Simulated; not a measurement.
The starting structures come from a database of crystals and need not be the phases stable at ambient conditions.

Consider the following.

```yaml
crystal:
  lattice:
    - [7.44410, -0.01386, 0.00000]
    - [3.64949, 6.48814, 0.00000]
    - [1.89730, -3.25100, 3.76414]
  atoms:
    - { symbol: Ga, position: [0.50000, 0.50000, 0.00000] }
    - { symbol: Ga, position: [0.00000, 0.00000, 0.00000] }
    - { symbol: H, position: [0.18640, 0.40777, 0.50000] }
    - { symbol: H, position: [0.81360, 0.59223, 0.50000] }
    - { symbol: H, position: [0.90777, 0.68640, 0.27863] }
    - { symbol: H, position: [0.09223, 0.31360, 0.72137] }
    - { symbol: H, position: [0.40777, 0.18640, 0.50000] }
    - { symbol: H, position: [0.59223, 0.81360, 0.50000] }
    - { symbol: H, position: [0.68640, 0.90777, 0.72137] }
    - { symbol: H, position: [0.31360, 0.09223, 0.27863] }
    - { symbol: N, position: [0.25000, 0.25000, 0.50000] }
    - { symbol: N, position: [0.75000, 0.75000, 0.50000] }
    - { symbol: F, position: [0.81579, 0.18421, 0.86841] }
    - { symbol: F, position: [0.18421, 0.81579, 0.13159] }
    - { symbol: F, position: [0.31579, 0.68421, 0.50000] }
    - { symbol: F, position: [0.68421, 0.31579, 0.50000] }
    - { symbol: F, position: [0.14470, 0.14470, 0.00000] }
    - { symbol: F, position: [0.85530, 0.85530, 0.00000] }
    - { symbol: F, position: [0.35530, 0.35530, 0.00000] }
    - { symbol: F, position: [0.64470, 0.64470, 0.00000] }
```

Space group of this cell: I4/mcm. The cell was relaxed by PBE-D3(BJ); by r2SCAN its mean pressure is -3.9 GPa.

Transport runs along the normal of the first two printed cell vectors, the (110) plane of the conventional cell.

The gap is the functional's own, uncorrected, and κ follows it; spin-orbit coupling is left out. Mid-gap values are interpolated between the computed energies.

### Question
Predict the band gap and the smallest decay constant κ at mid-gap from the program with r2SCAN.

### Answer
Gap 6.08 eV on a 8×8×8 mesh; κ = 0.513 1/Å, at the zone centre.
